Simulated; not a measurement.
Starting geometry of a relaxation of a model of amorphous Si48O94, as a machine-learned potential (CHGNet) left it. It is a model cell: composition and starting density were chosen by hand, and all elements were melted together. Formal charges leave 4 electrons over.

```yaml
crystal:
  lattice:
    - [12.96718, 0.00000, 0.00000]
    - [0.00000, 12.96718, 0.00000]
    - [0.00000, 0.00000, 12.96718]
  atoms:
    - { symbol: Si, position: [0.72356, 0.21141, 0.10090] }
    - { symbol: Si, position: [0.46573, 0.71091, 0.94252] }
    - { symbol: Si, position: [0.28467, 0.18776, 0.49925] }
    - { symbol: Si, position: [0.36855, 0.92760, 0.89134] }
    - { symbol: Si, position: [0.15380, 0.22786, 0.67977] }
    - { symbol: Si, position: [0.94810, 0.57276, 0.37554] }
    - { symbol: Si, position: [0.66882, 0.79850, 0.98060] }
    - { symbol: Si, position: [0.04385, 0.43273, 0.65869] }
    - { symbol: Si, position: [0.57860, 0.35974, 0.21878] }
    - { symbol: Si, position: [0.51556, 0.19612, 0.55759] }
    - { symbol: Si, position: [0.00819, 0.92103, 0.04500] }
    - { symbol: Si, position: [0.56415, 0.98289, 0.50734] }
    - { symbol: Si, position: [0.77969, 0.27145, 0.93800] }
    - { symbol: Si, position: [0.41530, 0.40639, 0.15020] }
    - { symbol: Si, position: [0.33544, 0.42551, 0.91958] }
    - { symbol: Si, position: [0.74983, 0.49414, 0.91325] }
    - { symbol: Si, position: [0.76512, 0.96246, 0.62780] }
    - { symbol: Si, position: [0.28761, 0.78776, 0.26017] }
    - { symbol: Si, position: [0.48217, 0.89178, 0.29339] }
    - { symbol: Si, position: [0.79680, 0.73684, 0.64970] }
    - { symbol: Si, position: [0.92253, 0.99793, 0.45951] }
    - { symbol: Si, position: [0.02944, 0.28759, 0.17133] }
    - { symbol: Si, position: [0.54448, 0.42412, 0.80694] }
    - { symbol: Si, position: [0.56608, 0.52691, 0.38200] }
    - { symbol: Si, position: [0.08737, 0.75224, 0.88855] }
    - { symbol: Si, position: [0.43655, 0.89287, 0.68529] }
    - { symbol: Si, position: [0.85412, 0.39363, 0.50519] }
    - { symbol: Si, position: [0.16159, 0.10655, 0.06452] }
    - { symbol: Si, position: [0.78432, 0.63473, 0.08134] }
    - { symbol: Si, position: [0.50710, 0.18546, 0.80263] }
    - { symbol: Si, position: [0.13832, 0.29276, 0.36626] }
    - { symbol: Si, position: [0.59872, 0.74261, 0.77025] }
    - { symbol: Si, position: [0.14522, 0.51062, 0.47144] }
    - { symbol: Si, position: [0.21308, 0.88313, 0.74008] }
    - { symbol: Si, position: [0.12656, 0.03919, 0.57225] }
    - { symbol: Si, position: [0.77026, 0.99424, 0.04046] }
    - { symbol: Si, position: [0.27969, 0.20361, 0.87112] }
    - { symbol: Si, position: [0.92887, 0.21026, 0.36510] }
    - { symbol: Si, position: [0.25752, 0.61726, 0.00223] }
    - { symbol: Si, position: [0.99278, 0.51806, 0.14285] }
    - { symbol: Si, position: [0.92885, 0.60100, 0.78905] }
    - { symbol: Si, position: [0.65607, 0.72759, 0.27487] }
    - { symbol: Si, position: [0.83163, 0.77535, 0.41220] }
    - { symbol: Si, position: [0.07538, 0.88392, 0.27108] }
    - { symbol: Si, position: [0.34180, 0.96635, 0.12536] }
    - { symbol: Si, position: [0.33125, 0.55575, 0.31484] }
    - { symbol: Si, position: [0.71847, 0.09356, 0.82791] }
    - { symbol: Si, position: [0.62123, 0.41385, 0.57623] }
    - { symbol: O, position: [0.77226, 0.72666, 0.99545] }
    - { symbol: O, position: [0.24779, 0.51665, 0.92580] }
    - { symbol: O, position: [0.79709, 0.73086, 0.52411] }
    - { symbol: O, position: [0.09357, 0.33147, 0.71364] }
    - { symbol: O, position: [0.74708, 0.39910, 0.57093] }
    - { symbol: O, position: [0.29654, 0.84814, 0.14777] }
    - { symbol: O, position: [0.23086, 0.16075, 0.97695] }
    - { symbol: O, position: [0.83953, 0.23804, 0.04747] }
    - { symbol: O, position: [0.40811, 0.18689, 0.49441] }
    - { symbol: O, position: [0.63389, 0.48100, 0.87172] }
    - { symbol: O, position: [0.59520, 0.10774, 0.84631] }
    - { symbol: O, position: [0.05464, 0.59217, 0.43975] }
    - { symbol: O, position: [0.44262, 0.96149, 0.79316] }
    - { symbol: O, position: [0.17161, 0.80782, 0.30492] }
    - { symbol: O, position: [0.89354, 0.08926, 0.37637] }
    - { symbol: O, position: [0.58849, 0.50982, 0.50314] }
    - { symbol: O, position: [0.27822, 0.32854, 0.86700] }
    - { symbol: O, position: [0.24359, 0.25851, 0.59576] }
    - { symbol: O, position: [0.88947, 0.95957, 0.06467] }
    - { symbol: O, position: [0.08676, 0.01570, 0.02088] }
    - { symbol: O, position: [0.78502, 0.20144, 0.83405] }
    - { symbol: O, position: [0.07935, 0.19285, 0.10577] }
    - { symbol: O, position: [0.12695, 0.32063, 0.24504] }
    - { symbol: O, position: [0.73274, 0.80198, 0.34085] }
    - { symbol: O, position: [0.89659, 0.67379, 0.69163] }
    - { symbol: O, position: [0.23385, 0.07212, 0.51310] }
    - { symbol: O, position: [0.44172, 0.97453, 0.20419] }
    - { symbol: O, position: [0.46430, 0.95794, 0.58145] }
    - { symbol: O, position: [0.52255, 0.80217, 0.69098] }
    - { symbol: O, position: [0.43177, 0.46383, 0.84806] }
    - { symbol: O, position: [0.33067, 0.46753, 0.22300] }
    - { symbol: O, position: [0.14731, 0.95319, 0.66051] }
    - { symbol: O, position: [0.13535, 0.49833, 0.59739] }
    - { symbol: O, position: [0.67493, 0.28087, 0.19492] }
    - { symbol: O, position: [0.66461, 0.25212, 0.99447] }
    - { symbol: O, position: [0.53525, 0.45430, 0.14022] }
    - { symbol: O, position: [0.20591, 0.16791, 0.77677] }
    - { symbol: O, position: [0.18457, 0.71098, 0.95958] }
    - { symbol: O, position: [0.24886, 0.24048, 0.39030] }
    - { symbol: O, position: [0.81007, 0.85802, 0.68115] }
    - { symbol: O, position: [0.13642, 0.79086, 0.77879] }
    - { symbol: O, position: [0.73411, 0.53059, 0.03272] }
    - { symbol: O, position: [0.90457, 0.60041, 0.10253] }
    - { symbol: O, position: [0.95190, 0.39171, 0.58329] }
    - { symbol: O, position: [0.68774, 0.90004, 0.05209] }
    - { symbol: O, position: [0.11703, 0.39746, 0.42857] }
    - { symbol: O, position: [0.00605, 0.66052, 0.86731] }
    - { symbol: O, position: [0.62587, 0.62984, 0.34591] }
    - { symbol: O, position: [0.99260, 0.39373, 0.10958] }
    - { symbol: O, position: [0.24710, 0.05149, 0.14415] }
    - { symbol: O, position: [0.04506, 0.86070, 0.15012] }
    - { symbol: O, position: [0.38040, 0.98006, 0.00546] }
    - { symbol: O, position: [0.02221, 0.84153, 0.94908] }
    - { symbol: O, position: [0.68949, 0.69099, 0.69937] }
    - { symbol: O, position: [0.58925, 0.10613, 0.51016] }
    - { symbol: O, position: [0.39792, 0.16284, 0.86063] }
    - { symbol: O, position: [0.85526, 0.01963, 0.56215] }
    - { symbol: O, position: [0.89818, 0.88239, 0.41574] }
    - { symbol: O, position: [0.04534, 0.99535, 0.48693] }
    - { symbol: O, position: [0.86518, 0.49810, 0.43426] }
    - { symbol: O, position: [0.93302, 0.24550, 0.24333] }
    - { symbol: O, position: [0.76883, 0.02414, 0.91893] }
    - { symbol: O, position: [0.44485, 0.55260, 0.36521] }
    - { symbol: O, position: [0.72676, 0.08585, 0.11797] }
    - { symbol: O, position: [0.72085, 0.67679, 0.18009] }
    - { symbol: O, position: [0.60574, 0.42041, 0.32567] }
    - { symbol: O, position: [0.57273, 0.44580, 0.68706] }
    - { symbol: O, position: [0.37650, 0.83510, 0.33616] }
    - { symbol: O, position: [0.53852, 0.94880, 0.38924] }
    - { symbol: O, position: [0.65346, 0.81964, 0.85638] }
    - { symbol: O, position: [0.55785, 0.80184, 0.24542] }
    - { symbol: O, position: [0.52342, 0.66558, 0.83828] }
    - { symbol: O, position: [0.36767, 0.38916, 0.03658] }
    - { symbol: O, position: [0.31867, 0.84573, 0.67973] }
    - { symbol: O, position: [0.25032, 0.94160, 0.84731] }
    - { symbol: O, position: [0.04863, 0.21306, 0.40462] }
    - { symbol: O, position: [0.25266, 0.54310, 0.41365] }
    - { symbol: O, position: [0.73207, 0.04287, 0.71579] }
    - { symbol: O, position: [0.97894, 0.51662, 0.26818] }
    - { symbol: O, position: [0.89935, 0.68629, 0.35484] }
    - { symbol: O, position: [0.99192, 0.50169, 0.74821] }
    - { symbol: O, position: [0.54582, 0.30138, 0.82663] }
    - { symbol: O, position: [0.66907, 0.92870, 0.55229] }
    - { symbol: O, position: [0.49218, 0.17483, 0.67872] }
    - { symbol: O, position: [0.07715, 0.14215, 0.62689] }
    - { symbol: O, position: [0.30499, 0.66354, 0.25425] }
    - { symbol: O, position: [0.85709, 0.28937, 0.43240] }
    - { symbol: O, position: [0.81260, 0.38616, 0.90609] }
    - { symbol: O, position: [0.46170, 0.30319, 0.21360] }
    - { symbol: O, position: [0.39309, 0.80617, 0.90760] }
    - { symbol: O, position: [0.56951, 0.30650, 0.53760] }
    - { symbol: O, position: [0.38439, 0.63689, 0.00311] }
    - { symbol: O, position: [0.56037, 0.74475, 0.01978] }
    - { symbol: O, position: [0.82196, 0.57267, 0.84790] }
```

Calculation: PBE, scalar-relativistic without spin-orbit coupling (plane waves to 420 eV, PAW). Sampling: the zone centre alone; Fermi-Dirac width 0.02 eV; no spin polarisation. The cell may change its shape at fixed volume.

Neighbours within Si-Si 2.60 Å, Si-O 1.90 Å, O-O 1.58 Å count as bonded. Two cations that share two anions don't count as bonded, nor two that share one unless they lie closer than Si-Si 2.38 Å.

What does the relaxation do?

The energy falls by 18 meV/atom in 22 steps, and the largest force component goes from 1.29 to 0.024 eV/Å. Self-consistency was reached. Stress components of up to 1.1 GPa stay. Mean coordination at one set of cut-offs (metal atoms count anions alone where O, N, F or Cl are present): Si 3.92 to 3.92, O 2.00 to 2.00. A later run seeded with moments lost them.

Which 6 atoms move most, and how (Å, apart from the cell's own change and a common shift)?


```tsv
atom	dx	dy	dz
O127	0.66	0.58	-0.25
Si39	-0.59	-0.23	0.05
Si40	0.54	0.24	-0.22
O111	0.21	0.22	-0.49
O97	0.50	0.21	0.11
O53	0.00	0.45	-0.32
```
